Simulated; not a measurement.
Consider Ir in the fcc (Cu type) structure (space group Fm-3m, No. 225; a = 3.846 Å; relaxed with 0.1 eV smearing). Axes: x, y, z lie along the cube axes.

Computed with r2SCAN/PAW, no spin-orbit coupling, earlier PAW set.

Before the change:

- Shortest interatomic distance: 2.719 Å

The change: uniaxial strain ε_xx = −1.88 %, all other strain components held at zero; the atoms relax in the strained cell.

### Question
What happens to the stress?

### Answer
The stress (xx, yy, zz, yz, xz, xy; compression positive) comes out as (12.6, 5.1, 5.1, 0.0, 0.0, 0.0) GPa.

### Question
Estimate the effect on the energy relative to the base.

### Answer
The energy goes up by 10 meV/atom.

### Question
What does the calculation give for the shortest interatomic distance after the change?

### Answer
The shortest interatomic distance falls by 0.025 Å to 2.694 Å.

Whether these cells are dynamically stable was not tested. All final runs are without spin polarisation.
